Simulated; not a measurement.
Rb₂S (Fm-3m), PBEsol, rigid bands: N_c = 5.16e18 cm⁻³ at 300 K and an electron conductivity mass of 0.344 mₑ.

Problem. For 1e17 electrons per cm³ at 300 K, place the Fermi level, estimate the Seebeck coefficient of a parabolic band with constant τ, and give mobility and conductivity for τ = 5 fs.

Solution. The level lies k_BT ln(N_c/n) = 0.102 eV below the conduction-band minimum. S ≈ −(k_B/e)[ln(N_c/n) + 5/2] = -555 μV/K, against -551 μV/K from the full bands (mean over directions). μ = eτ/m = 25.6 cm²/(V·s) and σ = neμ = 0.410 S/cm. τ is assumed, not computed.

Band transport and this doping are assumed; polarons and phonon drag are left out. Spin-orbit coupling is left out.

Formula and space group known from diffraction (Crystallography Open Database), not checked to be the room-temperature form: Rb2S (Fm-3m).
